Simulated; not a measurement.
The reference is C in the diamond structure (space group Fd-3m, No. 227; a = 3.572 Å). Axes: x, y, z lie along the cube axes.

Calculations: PBE (plane waves to 420 eV, PAW, no spin-orbit coupling).

The change: uniaxial strain ε_zz = +0.50 %, all other strain components held at zero, atoms relaxed at fixed cell.

Q: Predict the stress tensor and what it implies for the stiffness.

A: Stress of the strained cell less that of the base (GPa, compression positive):
```
  -0.60    0.00    0.00
   0.00   -0.60    0.00
   0.00    0.00   -5.22
```

Then −Δσ_ii/ε with ε = 0.0050 gives relaxed-ion elastic constants: C33 ≈ 1040 GPa, C13 ≈ 120 GPa and C23 ≈ 120 GPa.

No phonon test of stability was made.

The program is an electronic-structure code.
